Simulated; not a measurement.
Functionals compared on F on monolayer 1H WS2, one in a 3x3 cell, started at the site 'hollow S-S-S', in the program (plane waves, PAW). The structure was relaxed with PBE; the other rows are single points on it, each with its references at the same level. Cutoff 420 eV (500 eV for r2SCAN). The points keep PBE's geometry, so the relaxation of a polaron and the settling of charge on one site are left out.

Host crystal: monolayer 1H WS2, with a band gap (PBE, scalar-relativistic without spin-orbit coupling).

Slab: 28 atoms; k 2x2x1, smearing 0.01 eV, dipole-corrected; 1 atoms held, the rest relaxed; held to the part of the start's symmetry that mesh and held atoms allow; spin-polarised, ending with about 1.0 μB a cell; orders that need a larger cell were not tried, no spin-orbit, no U, no dispersion correction. At the end it is bonded to S. In PBE it is, or lies within 0.03 eV of, the lowest of the starts that converged. These notes are the PBE run's. r2SCAN: The program's check for a lower electronic state was not made. Adsorption energies are against ½ F2(g). A negative adsorption energy means that the adsorbate is more stable on the surface than in its reference.

```tsv
functional	adsorption energy (eV)	magnetic moment of the cell (μB)	rough cost of the single point
PBE	-0.40	1.00	–
RPBE	(withheld)	1.00	about 2.9 core-minutes (a rough figure)
r2SCAN	-0.38	1.00	about 6 core-minutes (a rough figure)
```

**Question.** Some entries are withheld; supply them.

**Answer.** 
- RPBE, adsorption energy (eV): -0.28

The program is a code for electronic structure.
